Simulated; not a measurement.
MgO (Fm-3m), PBEsol, rigid bands: Condition of this run: hydrostatic pressure 2 GPa (the target of the relaxation). band gap 4.74 eV, N_c = 5.31e18 cm⁻³ and N_v = 3.04e20 cm⁻³ at 300 K, conductivity masses of 0.356 mₑ (electrons) and 2.28 mₑ (holes). Take k_BT = 0.02585 eV.

### Question
A film of it is 8 nm thick. Estimate the confinement energies in an infinite well.

### Answer
ħ²π²/(2m t²) = 0.376 eV·nm²/(m/mₑ × t²) gives 16.5 meV for electrons and 2.58 meV for holes, so the gap would widen to about 4.76 eV. Finite barriers and nonparabolic bands lower this, and with several valleys or bands the heaviest mass along the normal sets the lowest level, not this average.

### Question
Find the intrinsic carrier density and the intrinsic Fermi level.

### Answer
n_i = √(N_c N_v) exp(−E_g/2k_BT) = 4.02e19 × exp(−91.68) = 6.2e-21 cm⁻³. The level lies (k_BT/2) ln(N_v/N_c) = 52 meV from mid-gap (positive towards the conduction band). Each 0.1 eV added to the gap lowers n_i by a factor of 6.9.

### Question
What thermal injection velocity √(2k_BT/πm) limits a ballistic channel?

### Answer
9.02e6 cm/s for electrons and 3.56e6 cm/s for holes, a ratio of √(m_h/m_e) = 2.53, for dilute carriers.

Rigid, parabolic bands with the computed gap; masses take one relaxation time for all states. Spin-orbit coupling is left out.
